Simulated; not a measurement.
The program is run on CoTc3 (P6_3/mmc, 8 atoms in the cell), and the run fails. The aim is a self-consistent single point with DFT, PBEsol, plane waves, default PAW files made with PBE.

Cell that was meant: a = 5.3299 Å, b = 5.3299 Å, c = 4.2807 Å, α = 90.00°, β = 90.00°, γ = 120.00°.

Part of the input:

Input:
```yaml
    - { symbol: Tc, position_ang: [-1.33009486, 3.84516127, 1.07018000] }
    - { symbol: Tc, position_ang: [1.33009486, 3.84516127, 1.07018000] }
    - { symbol: Tc, position_ang: [1.33486514, 0.77068473, 3.21054000] }
basis:
  ecutwfc: 75.0
kpoints:
  mp_grid:
    grid: [6, 6, 6]
```

Output, abridged:

```
SCF iter   1: F=—  HF=-40321.494879 eV  |F-HF|=—  |Δ(HF+E_count)|=         —  Δρ=1.14e0 (↑1.14e0 ↓8.43e-1)  dr2=2.59e3  dr2_m=3.28e1  M=0.464 μB ∫|m|=0.643 μB  β_m=0.30  ethr=3.10e-3  ⟨swp⟩=1.0  Hψ=8682  notcnv=0
Mixer restart at iter 1: flushing history
all-band conjugate gradients solve this SCF's bands
preconditioner: auto → Kerker (q_TF=auto, 2.804 Å⁻¹)
   [... lines left out ...]
SCF iter  13: F=—  HF=-38336.289557 eV  |F-HF|=—  |Δ(HF+E_count)|=   2.93e-5  S|Δr|=    0.00e0  Δρ=1.45e-5 (↑1.45e-5 ↓1.43e-5)  dr2=8.03e-7  dr2_m=9.34e-10  M=0.000 μB ∫|m|=0.000 μB  β_m=0.99  ethr=1.17e-9  ⟨swp⟩=3.3  Hψ=8547  notcnv=0  defer=436
SCF iter  14: F=-38336.289557 eV  HF=-38336.289557 eV  |F-HF|=5.49e-9  |Δ(HF+E_count)|=   3.58e-7  S|Δr|=    0.00e0  Δρ=1.88e-6 (↑1.85e-6 ↓1.88e-6)  dr2=9.76e-9  dr2_m=1.03e-11  M=0.000 μB ∫|m|=0.000 μB  ethr=8.06e-11  ⟨swp⟩=9.4  Hψ=18895  notcnv=0
Error: refused after 14 iterations: one_centre_occupation = 2.30e0 (threshold 2.00e0); read on the Co atom at site 1 (counted from 0), in its partial waves of l = 1. The loop had accepted its state. The figure is how many electrons the atom's PAW partial-wave expansion lays in one spin orbital inside its sphere. Of a state that the partial waves describe, at an atom whose sphere does not reach far into another's, it is at most what a level can hold: about one, and more with the corrected tetrahedra; the threshold leaves room over one. Most likely the run has filled a ghost state, a level that the dataset's projectors bind and the atom lacks (a dataset that is sound under one [...]
```

### Question
What is wrong, and how is it fixed?

### Answer
The fault is a basis or grid far too coarse for these potentials. Far below the cutoff that the potentials were made for, the basis cannot represent the orbitals near the nuclei, and energies, forces and above all the stress go wrong. To fix it, restore the cutoff that the potentials need and check convergence. The run ended without a result after 14 iterations.

An input that runs soundly differs in these lines (not the only fix; some lines may just follow from the change or write a value another way):
```diff
-basis:
-  ecutwfc: 75.0
```

With that input, the run converged in 31 iterations: free energy E − TS (on the zero of these files) -42212.6401 eV; Fermi level (on the code's own zero) 21.96 eV; pressure -5.39 GPa; largest force (vector length) 0.040 eV/Å; size of the cell's spin moment 0.32 μB (DFT, PBEsol, plane waves, default PAW files made with PBE).

On the sound input: the starting cell comes from a database of computed structures (which also holds hypothetical and non-ambient phases and stackings), without a prior relaxation at this level. The moments shrank to a small part of their start, a low-spin state that need not be the lowest. The program warned that a starting moment was not kept. With a pressure of about -5 GPa the cell is away from its equilibrium volume at this level. The program's pressure includes its estimate of the finite-basis (Pulay) stress.
